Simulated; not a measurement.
Start of a relaxation of MgSe/HgS zinc blende (001) superlattice Hg5Mg7S6Se6 on MgSe, with like interfaces (MgSe and HgS held in this type, which need not be the stable form):

```
CELL_PARAMETERS angstrom
      4.23929     0.00000     0.00000
      0.00000     4.23929     0.00000
      0.00000     0.00000    36.01609
ATOMIC_POSITIONS crystal
  Mg 0.00000 0.00000 0.00000
  Se 0.50000 0.00000 0.04161
  Mg 0.50000 0.50000 0.08323
  Se 0.00000 0.50000 0.12484
  Mg 0.00000 0.00000 0.16645
  Se 0.50000 0.00000 0.20806
  Mg 0.50000 0.50000 0.24968
  Se 0.00000 0.50000 0.29129
  Mg 0.00000 0.00000 0.33290
  Se 0.50000 0.00000 0.37451
  Mg 0.50000 0.50000 0.41613
  Se 0.00000 0.50000 0.45774
  Mg 0.00000 0.00000 0.49935
  S  0.50000 0.00000 0.54102
  Hg 0.50000 0.50000 0.58275
  S  0.00000 0.50000 0.62448
  Hg 0.00000 0.00000 0.66621
  S  0.50000 0.00000 0.70795
  Hg 0.50000 0.50000 0.74968
  S  0.00000 0.50000 0.79141
  Hg 0.00000 0.00000 0.83314
  S  0.50000 0.00000 0.87487
  Hg 0.50000 0.50000 0.91660
  S  0.00000 0.50000 0.95833
```

Level of theory: PBE (plane waves to 420 eV, PAW). Scalar-relativistic, without spin–orbit coupling. Its k-point mesh 7×7×1, Fermi–Dirac width 0.01 eV.

Held fixed: cell quantities a, b, angles; free forces relaxed under 0.02 eV/Å.

What does it relax into, and how much energy is released?

The energy falls by 0.145 eV, and the end has space group P-4m2, which the start had and the run cannot lower.

```
CELL_PARAMETERS angstrom
      4.23929     0.00000     0.00000
      0.00000     4.23929     0.00000
      0.00000     0.00000    35.53058
ATOMIC_POSITIONS crystal
  Mg 0.00000 0.00000 0.99693
  Se 0.50000 0.00000 0.03889
  Mg 0.50000 0.50000 0.08093
  Se 0.00000 0.50000 0.12312
  Mg 0.00000 0.00000 0.16529
  Se 0.50000 0.00000 0.20748
  Mg 0.50000 0.50000 0.24968
  Se 0.00000 0.50000 0.29187
  Mg 0.00000 0.00000 0.33406
  Se 0.50000 0.00000 0.37624
  Mg 0.50000 0.50000 0.41842
  Se 0.00000 0.50000 0.46046
  Mg 0.00000 0.00000 0.50242
  S  0.50000 0.00000 0.53904
  Hg 0.50000 0.50000 0.58126
  S  0.00000 0.50000 0.62342
  Hg 0.00000 0.00000 0.66550
  S  0.50000 0.00000 0.70758
  Hg 0.50000 0.50000 0.74968
  S  0.00000 0.50000 0.79178
  Hg 0.00000 0.00000 0.83385
  S  0.50000 0.00000 0.87593
  Hg 0.50000 0.50000 0.91809
  S  0.00000 0.50000 0.96031
```
